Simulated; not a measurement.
Unnamed-code run on Zr2Au (I4mm, 3 atoms in the cell): self-consistent single point.

Method of the run: PBEsol, default PAW files made with PBE (plane waves; the unnamed code).

```
CELL_PARAMETERS angstrom
     -1.65513     1.65513     5.84295
      1.65513    -1.65513     5.84295
      1.65513     1.65513    -5.84295
ATOMIC_POSITIONS crystal
  Zr 0.66398 0.66398 0.00000
  Zr 0.34030 0.34030 0.00000
  Au 0.00000 0.00000 0.00000
```

Reference input (self-consistent single point, DFT, PBEsol, plane waves, default PAW files made with PBE): basis.ecutwfc = 420 eV; kpoints.mp_grid.grid = 8 8 8; hamiltonian.xc = pbesol; hamiltonian.pseudopotentials = {kind: paw} (the program's default PAW files); scf.occupations.method = fermi_dirac; scf.occupations.width = 0.1 eV. This run's input differs from it in these lines:

Unnamed-code input:
```diff
@@ -10,3 +10,3 @@
 basis:
-  ecutwfc: 420.0 eV
+  ecutwfc: 145.0 eV
 kpoints:
```

The program printed (abridged):

```
SCF iter   1: F=—  HF=-21203.783161 eV  |F-HF|=—  |Δ(HF+E_count)|=         —  Δρ=2.78e-1  dr2=4.36e1  ethr=1.77e-3  ⟨swp⟩=3.3  Hψ=4646  notcnv=0
all-band conjugate gradients solve this SCF's bands
preconditioner: auto → Kerker (q_TF=auto, 2.553 Å⁻¹)
SCF iter   2: F=—  HF=-21193.027730 eV  |F-HF|=—  |Δ(HF+E_count)|=    1.08e1  Δρ=1.65e-1  dr2=1.59e1  ethr=1.77e-3  ⟨swp⟩=2.0  Hψ=3540  notcnv=0
   [... lines left out ...]
SCF iter   6: F=—  HF=-21186.992229 eV  |F-HF|=—  |Δ(HF+E_count)|=   2.61e-3  Δρ=4.67e-4  dr2=4.64e-4  ethr=2.73e-5  ⟨swp⟩=1.3  Hψ=2038  notcnv=0
SCF iter   7: F=—  HF=-21186.992123 eV  |F-HF|=—  |Δ(HF+E_count)|=   1.06e-4  Δρ=6.83e-5  dr2=3.99e-6  ethr=1.08e-6  ⟨swp⟩=2.0  Hψ=2082  notcnv=0
SCF iter   8: F=—  HF=-21186.992014 eV  |F-HF|=—  |Δ(HF+E_count)|=   1.09e-4  Δρ=1.12e-5  dr2=1.33e-7  ethr=9.28e-9  ⟨swp⟩=2.0  Hψ=2127  notcnv=0
SCF iter   9: F=-21186.992014 eV  HF=-21186.992014 eV  |F-HF|=2.98e-9  |Δ(HF+E_count)|=   2.97e-8  Δρ=2.48e-6  dr2=5.89e-9  ethr=2.33e-10  ⟨swp⟩=3.3  Hψ=4032  notcnv=0
SCF 1 converged in 9 iterations: F = -21186.992014 eV  dr2 = 5.89e-9
Free energy (F): -21186.992014 eV
Internal energy: -21186.936543 eV  (E = F + TS)
E sigma→0 (E₀):  -21186.964278 eV
Entropy (-TS):   -0.055470 eV (-18.490 meV/atom)
Fermi energy:    16.357670 eV
--- Forces (eV/Å), atoms counted from 1 ---
  atom   1  Zr     0.00000000     0.00000000    -2.24856772
  atom   2  Zr    -0.00000000    -0.00000000     2.47383849
  atom   3  Au     0.00000000    -0.00000000    -0.22526035
--- Stress (GPa, compression-positive) ---
      -19.587773      -0.000000       0.000000
       -0.000000     -19.587773       0.000000
        0.000000       0.000000     -23.204983
  P = ⅓ Tr σ = -20.7935 GPa (-207.935 kbar)
  The stress holds the Pulay correction. Without it, at fixed plane waves, as pw.x and ABINIT print it: P = -604.7841 GPa
```

The run converged in 9 iterations. Against the reference run the free energy rises by 26.2 eV/atom, the pressure goes from -4.83 to -20.79 GPa and the largest force goes from 0.408 to 2.474 eV/Å.

The starting cell comes from a database of computed structures (which also holds hypothetical and non-ambient phases and stackings), without a prior relaxation at this level. Its lattice was rescaled by up to half a per cent. One atom was moved a little off its site on purpose. The forces above 1 eV/Å come from the low cutoff, not from the geometry: at 420 eV the largest is 0.408 eV/Å. The unnamed code's pressure includes its estimate of the finite-basis (Pulay) stress. Without the estimate this run gives -604.78 GPa. The cutoff lies below the one recommended for these files.
